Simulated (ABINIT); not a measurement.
Worked example: self-consistent single point of Ba2Cd (I4/mmm, 3 atoms in the cell) in ABINIT.

Method: Wu-Cohen GGA, PAW (JTH v2.0 PBE PAW, files made for PBE) (plane waves; ABINIT 10.0.3).

```
Ba2Cd
1.0
   -2.09864     2.09864     7.56748
    2.09864    -2.09864     7.56748
    2.09864     2.09864    -7.56748
Ba Cd
2 1
Direct
  0.63051   0.63051   0.00000
  0.36949   0.36949   0.00000
  0.00000   0.00000   0.00000
```

Reference input (self-consistent single point, DFT, LDA (PW92), plane waves, PAW (JTH v2.0 LDA PAW)): pseudos = [Ba.LDA_PW-JTH.xml, Cd.LDA_PW-JTH.xml]; ecut = 20 Ha; pawecutdg = 40 Ha; pawxcdev = 0; ixc = 7; occopt = 6; tsmear = 0.00499791 Ha; ngkpt = 6 6 6; nshiftk = 1; shiftk = 0 0 0; potentials = JTH v2.0 LDA PAW; nband = 22. This run's input differs from it in these lines:

```diff
@@ -1,4 +1,4 @@
-# Ba2Cd, JTH v2.0 LDA PAW
+# Ba2Cd, JTH v2.0 PBE PAW
 pp_dirpath "./"
-pseudos "Ba.LDA_PW-JTH.xml, Cd.LDA_PW-JTH.xml"
+pseudos "Ba.GGA_PBE-JTH.xml, Cd.GGA_PBE-JTH.xml"
 acell 15.3609667157 15.3609667157 15.3609667157
@@ -19,3 +19,3 @@
 pawxcdev 0
-ixc 7
+ixc 23
 occopt 6
```

Its files differ too (potentials: JTH v2.0 LDA PAW → JTH v2.0 PBE PAW).

Output, abridged:

```
--- !BeginCycle
solver: {iscf: 17, nstep: 80, nline: 4, wfoptalg: 10, }
tolerances: {tolvrs: 1.00E-11, }
...

     iter   Etot(hartree)      deltaE(h)  residm     nres2
 ETOT  1  -99.096663373080    -9.910E+01 1.814E-01 1.398E+01
 ETOT  2  -99.532413712361    -4.358E-01 1.185E-01 1.484E+04
 ETOT  3  -99.452444801208     7.997E-02 7.519E-02 2.628E+04
 ETOT  4  -100.01154567594    -5.591E-01 4.283E-01 2.956E+04
 ETOT  5  -99.961273338863     5.027E-02 1.074E-01 3.088E+04
   [... 64 lines left out ...]
 ETOT 70  -99.317536026584    -1.279E-11 2.230E-05 8.547E-11
 ETOT 71  -99.317536026593    -8.981E-12 3.747E-05 2.974E-11
 ETOT 72  -99.317536026594    -1.094E-12 3.009E-05 1.797E-11
 ETOT 73  -99.317536026597    -3.709E-12 4.859E-05 2.098E-12
 At SCF step   73       nres2   =  2.10E-12 < tolvrs=  1.00E-11 =>converged.

 Cartesian components of stress tensor (hartree/bohr^3)
  sigma(1 1)=  2.90340410E-06  sigma(3 2)=  0.00000000E+00
  sigma(2 2)=  2.90340410E-06  sigma(3 1)=  0.00000000E+00
  sigma(3 3)=  8.48104908E-06  sigma(2 1)=  0.00000000E+00

 ----iterations are completed or convergence reached----

 reduced coordinates (array xred) for    3 atoms
       0.630510000001      0.630510000001      0.000000000000
       0.369489999999      0.369489999999      0.000000000000
       0.000000000000      0.000000000000      0.000000000000
 cartesian forces (eV/Angstrom) at end:
    1     -0.00000000000000    -0.00000000000000     0.04408317607199
    2      0.00000000000000     0.00000000000000    -0.04408317607199
   [... lines left out ...]
 Fermi (or HOMO) energy (eV) =   2.95918   Average Vxc (eV)=  -8.56703
   [... lines left out ...]
'-kT*entropy'       : -1.71552846528023E-04
total_energy        : -9.93175362834381E+01
total_energy_eV     : -2.70256760383811E+03
...

-Cartesian components of stress tensor (GPa)         [Pressure= -1.4012E-01 GPa]
- sigma(1 1)=  8.54210835E-02  sigma(3 2)=  0.00000000E+00
- sigma(2 2)=  8.54210835E-02  sigma(3 1)=  0.00000000E+00
- sigma(3 3)=  2.49521037E-01  sigma(2 1)=  0.00000000E+00

 Calculation completed.
```

The run converged in 73 iterations. Against the reference run the pressure goes from -1.11 to -0.14 GPa and the forces on the Ba atoms reverse direction at nearly the same size (first Ba atom, along z: -0.041 to +0.044 eV/Å).

The starting cell comes from a database of computed structures (which also holds hypothetical and non-ambient phases and stackings), without a prior relaxation at this level. Its lattice was rescaled by a random factor within 2.5 % of one. The potentials were made for another functional than the one used.

Cost on one core of a shared machine: roughly 20 min.
